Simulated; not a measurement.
Consider the following.

```
SrO
1.0
    0.00000     2.59746     2.58447
    2.59746     0.00000     2.58447
    2.59746     2.59746     0.00000
Sr O
1 1
Direct
  0.00000   0.00000   0.00000
  0.50000   0.50000   0.50000
```

No spin polarisation.

The values are results of PBE (PAW, without spin-orbit coupling), not measurements. Settings: 11×11×11 k-points, 0.05 eV Fermi–Dirac smearing.

Task: Predict the pressure and space group.

Result: The pressure (mean of the normal stresses, compression positive) is 0.44 GPa. The space group is I4/mmm (No. 139).

The cells carry an imposed strain or load. Stability against distortions was not tested. The cell was made from SrO in the rock salt structure (space group Fm-3m, No. 225) by this change: uniaxial strain ε_zz = −0.50 %.
